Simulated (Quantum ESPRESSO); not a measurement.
Quantum ESPRESSO 7.5, DFT, PBE, plane waves, SSSP 1.1.2 efficiency PBE: Al(111) slab of 9 layers, 1x1, atoms displaced (Al9), unrelaxed, 9 atoms. Basis and mesh were picked for this test and aren't claimed converged.

```json
{
  "cell": "2.86, 2.86, 30.71 Å; 90, 90, 60°",
  "distance_to_the_nearest_atom": "2.66 to 2.87 Å",
  "task": "scf",
  "k mesh": "5×5×1",
  "ecutwfc": "45 Ry",
  "ecutrho": "360 Ry",
  "occupations": "smearing",
  "smearing": "mv",
  "degauss": "0.02 Ry",
  "conv_thr": "9e-09 Ry",
  "tprnfor": "true",
  "tstress": "false",
  "k-point pools (-nk)": "8",
  "diagonalization": "david (default)",
  "mixing_mode": "plain (default)",
  "mixing_beta": "0.7 (default)",
  "mixing_ndim": "8 (default)",
  "k-points computed": "13",
  "bands": "18",
  "electrons": "27",
  "G-vectors of the density": "169947",
  "FFT grid": "36×36×360"
}
```

One run each. The counts of a restarted run leave out the earlier run.

All on 8 ranks. Base settings, kept where nothing else is said: startingwfc = atomic+random (default), startingpot = atomic (default), start = no earlier run (default). The settings tried:
- the base settings
- startingpot = file, start = density of a run with one atom 0.03 Å away
- startingwfc = file, start = orbitals of a run with one atom 0.03 Å away
- startingwfc = random
- startingwfc = file, startingpot = file, start = density and orbitals of a run with one atom 0.03 Å away
- startingwfc = atomic

Q: Predict which of these converge in the fewest SCF iterations.

A: Fewest SCF iterations, with those close behind: startingpot = file, start = density of a run with one atom 0.03 Å away (14); startingwfc = file, startingpot = file, start = density and orbitals of a run with one atom 0.03 Å away (15). Most among those that reach the base run's result: startingwfc = atomic (27); the base settings (27); startingwfc = file, start = orbitals of a run with one atom 0.03 Å away (26); startingwfc = random (25). All converged.

```tsv
setting	SCF iterations	end
startingpot = file, start = density of a run with one atom 0.03 Å away	14	converged
startingwfc = file, startingpot = file, start = density and orbitals of a run with one atom 0.03 Å away	15	converged
startingwfc = random	25	converged
startingwfc = file, start = orbitals of a run with one atom 0.03 Å away	26	converged
the base settings	27	converged
startingwfc = atomic	27	converged
```
